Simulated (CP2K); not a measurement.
Worked example: self-consistent single point of Ga2HgTe4 (I-4, 7 atoms in the cell) in CP2K.

Level of theory: LDA (Pade form), GPW, DZVP-MOLOPT-SR-GTH basis, GTH-PADE potentials (GTH_POTENTIALS) in CP2K.

```
CELL_PARAMETERS angstrom
      7.39926     0.00000     0.00000
      2.19876     7.06503     0.00000
     -4.79901    -3.53251     4.38634
ATOMIC_POSITIONS crystal
  Ga 0.50000 0.50000 0.00000
  Ga 0.25000 0.75000 0.50000
  Hg 0.00000 0.00000 0.00000
  Te 0.60794 0.13692 0.02048
  Te 0.86308 0.88356 0.47102
  Te 0.11644 0.58746 0.97952
  Te 0.41254 0.39206 0.52898
```

Reference input (self-consistent single point, DFT PBEsol, GPW, DZVP-MOLOPT-SR-GTH basis, GTH-PBE potentials (GTH_POTENTIALS)): CUTOFF = 600 Ry; REL_CUTOFF = 40 Ry; SMEAR/METHOD = FERMI_DIRAC; ELECTRONIC_TEMPERATURE = 116.05 K; KPOINTS/SCHEME = MONKHORST-PACK 3 3 3; XC_FUNCTIONAL = PBE:PBESOL; Ga/BASIS_SET = DZVP-MOLOPT-SR-GTH-q13; Ga/POTENTIAL = GTH-PBE-q13; Hg/BASIS_SET = DZVP-MOLOPT-SR-GTH-q12; Hg/POTENTIAL = GTH-PBE-q12; Te/BASIS_SET = DZVP-MOLOPT-SR-GTH-q6; Te/POTENTIAL = GTH-PBE-q6. This run's input differs from it in these lines:

```diff
@@ -43,6 +43,3 @@
     &XC
-      &XC_FUNCTIONAL
-        &PBE
-          PARAMETRIZATION PBESOL
-        &END PBE
+      &XC_FUNCTIONAL PADE
       &END XC_FUNCTIONAL
@@ -82,3 +79,3 @@
       BASIS_SET DZVP-MOLOPT-SR-GTH-q13
-      POTENTIAL GTH-PBE-q13
+      POTENTIAL GTH-PADE-q13
     &END KIND
@@ -86,3 +83,3 @@
       BASIS_SET DZVP-MOLOPT-SR-GTH-q12
-      POTENTIAL GTH-PBE-q12
+      POTENTIAL GTH-PADE-q12
     &END KIND
@@ -90,3 +87,3 @@
       BASIS_SET DZVP-MOLOPT-SR-GTH-q6
-      POTENTIAL GTH-PBE-q6
+      POTENTIAL GTH-PADE-q6
     &END KIND
```

The program printed (abridged):

```
 SCF WAVEFUNCTION OPTIMIZATION

  Step     Update method      Time    Convergence         Total energy    Change
     1 NoMix/Diag. 0.40E+00      -     1.00999451      -223.4764116619 -2.23E+02
     2 Broy./Diag. 0.40E+00      -     0.05313300      -224.3226983502 -8.46E-01
     3 Broy./Diag. 0.40E+00      -     0.06047404      -223.5687603367  7.54E-01
     4 Broy./Diag. 0.40E+00      -     0.01179125      -223.2249024822  3.44E-01
     5 Broy./Diag. 0.40E+00      -     0.00374609      -223.2387497874 -1.38E-02
     6 Broy./Diag. 0.40E+00      -     0.00114965      -223.2419374828 -3.19E-03
   [... 5 lines left out ...]
    12 Broy./Diag. 0.40E+00      -     0.00000642      -223.2357137591  1.01E-04
    13 Broy./Diag. 0.40E+00      -     0.00000199      -223.2357151167 -1.36E-06
    14 Broy./Diag. 0.40E+00      -     0.00000066      -223.2357118544  3.26E-06
    15 Broy./Diag. 0.40E+00      -     0.00000008      -223.2357108784  9.76E-07
  *** SCF run converged in    15 steps ***

  Overlap energy of the core charge distribution:               0.00000000632479
  Self energy of the core charge distribution:               -336.50023646990820
  Core Hamiltonian energy:                                     93.74163214152154
  Hartree energy:                                              52.39852302217827
  Exchange-correlation energy:                                -32.87562957852654
  Electronic entropic energy:                                  -0.00000000000017
  Fermi energy:                                                 0.11729982197791

  Total energy:                                              -223.23571087841032
  Total energy (extrapolated to T->0):                       -223.23571087841023

                     Mulliken Population Analysis

   [... lines left out ...]

 STRESS| Analytical stress tensor [bar]
 STRESS|                        x                   y                   z
 STRESS|      x       -1.77776981198E+04  -3.53411829450E+02  -4.99482503454E+00
 STRESS|      y       -3.53411829450E+02  -1.75578289377E+04  -3.68128065483E+00
 STRESS|      z       -4.99482503454E+00  -3.68128065483E+00  -1.73021046271E+04
 STRESS| 1/3 Trace                                            -1.75458772282E+04
```

The run converged in 15 iterations. Against the reference run the pressure goes from 0.19 to -1.75 GPa, the largest force goes from 0.242 to 0.051 eV/Å and the gap on the mesh goes from 0.742 to 0.696 eV.

The starting cell comes from a database of computed structures (which also holds hypothetical and non-ambient phases and stackings), without a prior relaxation at this level. Spin-orbit coupling is off. Values carry the incompleteness of an atom-centred basis.

Cost on one core of a shared machine: roughly 60 s.
